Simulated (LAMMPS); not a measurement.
Molecular dynamics of a melt made from Ni (fcc), 108 atoms, at 1900 K and 0 GPa, brought to that temperature within a few picoseconds.

Level of theory: classical MD, pair style eam/alloy, file CuNi.eam.alloy; code LAMMPS.

Estimate the self-diffusion coefficient of Ni (not corrected for cell size; error set to 5 % at least), the enthalpy per atom, the density for this model.

self-diffusion coefficient of Ni (not corrected for cell size; error set to 5 % at least): (5.0 ± 0.2) × 10^-5 cm²/s; enthalpy per atom: -3.748 ± 0.001 eV; density: 7.641 ± 0.003 g/cm³.
